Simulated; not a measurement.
# One Al atom replaced by Ga at boundaries of Al (fcc)

The numbers are results of PBE (plane waves to 420 eV, PAW), not measurements.

One solute atom a bicrystal cell (high coverage), four sites close to a boundary against the site farthest from both boundaries of the cell (only 3.8 to 5.0 Å away, so not fully bulk-like); the lowest of the four is given, negative where the solute is drawn in.

No spin-orbit coupling.

| boundary | segregation energy (eV) |
|---|---|
| Σ17 (223) [1-10] symmetric tilt | -0.029 |
| Σ3 (112) [1-10] symmetric tilt | -0.086 |
| Σ11 (113) [1-10] symmetric tilt | -0.11 |
| Σ5 (310) [001] symmetric tilt | (withheld) |
| Σ9 (221) [1-10] symmetric tilt | (withheld) |

Some entries are withheld; supply them.


- Σ5 (310) [001] symmetric tilt, segregation energy (eV): -0.17
- Σ9 (221) [1-10] symmetric tilt, segregation energy (eV): -0.16
